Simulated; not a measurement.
What ↑↓↓↑ start, q = (0, 1/2, 0), 4 atoms does to Co

Consider Co in the hcp (Mg type) structure (space group P6_3/mmc, No. 194; a = 2.457 Å, c = 3.969 Å; ferromagnetic).

One thing is altered: the moments start antiparallel in the pattern ↑↓↓↑ in a 4-atom cell (cell doubled with q = (0, 1/2, 0) in the reciprocal basis of the base), and the cell is relaxed again.

Computed with PBEsol (plane waves to 420 eV, PAW, no spin-orbit coupling). Γ-centred 22×22×12 mesh, Fermi–Dirac width 0.05 eV.

The volume per atom shrinks by 0.47 Å³ (10.38 Å³ → 9.91 Å³) and the lattice parameter a drops by 0.037 Å to 2.420 Å. The c/a ratio is nearly the same (1.615 → 1.613) and the space group (of the atoms, moments ignored) remains P6_3/mmc (No. 194). The energy grows by 0.17 eV/atom and the band gap stays zero. The magnetic state becomes non-magnetic (base: ferromagnetic) and the largest site moment falls by 1.64 μB (1.64 μB → 0.00 μB).

Real hcp Co is ferromagnetic, like the base. Stability against distortions was not tested. The antiparallel starting moments died away wholly, so the energy rise is that of non-magnetic Co, not of an antiferromagnet; another antiparallel solution may exist. The base started in P-3m1 and relaxed to P6_3/mmc at this level. Spin-polarised in the final run: base; the other runs are not.

The program is a quantum-chemistry and plane-wave code.
